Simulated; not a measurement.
Input:

```
MgS
1.0
    0.00000     2.51453     2.51453
    2.51453     0.00000     2.51453
    2.51453     2.51453     0.00000
Mg S
1 1
Direct
  0.00000   0.00000   0.00000
  0.50000   0.50000   0.50000
```

Method: r2SCAN with spin-orbit coupling, rigid bands (plane waves, PAW). Condition of this run: hydrostatic pressure 10 GPa (the target of the relaxation). How the cell was made: cell and atoms relaxed with r2SCAN, then loaded as said.

Question: Predict the electron conductivity mass (n e² τ/σ) at 300 K, by direction if it differs.

Answer: 0.37 mₑ.

Question: What conductivity effective mass do dilute holes have at 300 K?

Answer: 1.10 mₑ.

Question: And the band gap?

Answer: 3.64 eV at this level; semilocal functionals usually fall short of the measured gap.

Rigid bands, one relaxation time for all states, no polarons.
